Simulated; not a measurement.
## N on the 1x1 (001) (indexed on the two-atom tetragonal cell) surface of TiAl (cut with top plane Al), one in a 2x2 cell, started at the site 'hollow Al-Al-Al-Al over Ti at depth 1.9 Å'

Method: PBE (plane waves to 420 eV, PAW).

Set-up: 21 atoms, 7.9 Å thick at the start under the adsorbate (thin: gaps and levels are the slab's own); mesh 5x5x1; 0.1 eV smearing; dipole correction on; 8 atoms held, the rest relaxed; held to the start's symmetry, so lower structures may exist; no spin, no spin-orbit, no U, no dispersion correction. At the end it is bonded to 4 Al + Ti. In PBE it is, or lies within 0.03 eV of, the lowest of the starts that converged.

The adsorption energy against ½ N2(g) comes out as -1.06 eV. The work function of the top face is 3.79 eV. The change of the work function comes out as -0.35 eV, the change of the step from the bottom to the top vacuum level, against the clean slab is -0.30 eV and the energy released by relaxation comes out as 0.44 eV. The height of the binding atom over the mean of the host atoms within 0.3 Å of the top one is 0.507 Å and the nearest host atoms of the binding atom comes out as four Al, each at 2.00 Å. The largest move of a host atom is 0.11 Å and the cost is very roughly 100 core-seconds.

A negative adsorption energy means that the adsorbate is more stable on the surface than in its reference.
